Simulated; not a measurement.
MgO under load (space group I4/mmm), PBE, rigid bands. Condition of this run: biaxial stress in (001) of -9 GPa (compression positive) (the target of the relaxation). Band gap 4.22 eV, N_c = 4.64e18 cm⁻³ and N_v = 1.69e20 cm⁻³ at 300 K, conductivity masses along y (a = (0.00, 2.18, 2.07) Å; b = (2.18, 0.00, 2.07) Å; c = (2.18, 2.18, 0.00) Å) of 0.328 mₑ (electrons) and 2.08 mₑ (holes). Take k_BT = 0.02585 eV.

Question: Find the intrinsic carrier density and the intrinsic Fermi level.

Answer: n_i = √(N_c N_v) exp(−E_g/2k_BT) = 2.80e19 × exp(−81.62) = 1.0e-16 cm⁻³. The level lies (k_BT/2) ln(N_v/N_c) = 46 meV from mid-gap (positive towards the conduction band). Each 0.1 eV added to the gap lowers n_i by a factor of 6.9.

Question: A film of it is 2 nm thick, with its normal along the direction named. Estimate the confinement energies in an infinite well.

Answer: ħ²π²/(2m t²) = 0.376 eV·nm²/(m/mₑ × t²) gives 287 meV for electrons and 45.2 meV for holes, so the gap would widen to about 4.55 eV. Finite barriers and nonparabolic bands lower this, and with several valleys or bands the heaviest mass along the normal sets the lowest level, not this average.

Question: What thermal injection velocity √(2k_BT/πm) limits a ballistic channel along the direction named?

Answer: 9.39e6 cm/s for electrons and 3.73e6 cm/s for holes, a ratio of √(m_h/m_e) = 2.52, for dilute carriers.

Rigid bands with the computed gap; masses take one relaxation time for all states. Spin-orbit coupling is left out. Geometry: cell and atoms relaxed with PBEsol.
